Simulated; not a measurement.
Base system: HgF$_{2}$ in the fluorite structure (space group Fm-3m, No. 225; a = 5.5388 Å). Axes: x, y, z lie along the cube axes.

The values are results of Kohn–Sham DFT with the PBEsol functional, run with PAW and 420 eV plane waves, spin-orbit coupling left out, not measurements.

Now apply this change: every lattice vector is shortened by 1.00 %, atoms relaxed at fixed cell.

**Question.** Predict the stress tensor and what it implies for the stiffness.

**Answer.** Stress of the strained cell less that of the base (GPa, compression positive):
```
   3.30    0.00    0.00
   0.00    3.30    0.00
   0.00    0.00    3.30
```

Then B = −ΔP/(ΔV/V₀) with ΔV/V₀ = -0.0297 gives secant stiffness values (nonlinear terms included at this strain): B ≈ 111 GPa.

As a check, the harmonic strain energy −½ V₀ Δσ:ε is 4.4 meV/atom; the computed energy rise is 4.2 meV/atom.

No phonon test of stability was made.
